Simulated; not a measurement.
Functionals compared on F on monolayer 1H MoS2, one in a 3x3 cell, started at the site 'top S', in the program (plane waves, PAW). The structure was relaxed with PBE; the other rows are single points on it, each with its references at the same level. Cutoff 420 eV (500 eV for r2SCAN). The points keep PBE's geometry, so the relaxation of a polaron and the settling of charge on one site are left out.

Set-up: 28 atoms; mesh 2x2x1; 0.01 eV smearing; dipole correction on; 1 atoms held, the rest relaxed; held to the part of the start's symmetry that mesh and held atoms allow; spin-polarised, ending with about 1.0 μB a cell; orders that need a larger cell were not tried, no spin-orbit, no U, no dispersion correction. At the end it is bonded to S. In PBE it is, or lies within 0.03 eV of, the lowest of the starts that converged. These notes are the PBE run's. r2SCAN: The program's check for a lower electronic state was not made. Adsorption energies are against ½ F2(g). A negative adsorption energy means that the adsorbate is more stable on the surface than in its reference.

```tsv
functional	adsorption energy (eV)	magnetic moment of the cell (μB)	rough cost of the single point
PBE	-0.46	1.00	–
RPBE	-0.35	1.00	about 2.3 core-minutes (a rough figure)
r2SCAN	[?]	1.00	about 4 core-minutes (a rough figure)
```

### Question
Some entries are withheld; supply them.

### Answer

- r2SCAN, adsorption energy (eV): -0.43

The program is a quantum-chemistry and plane-wave code.
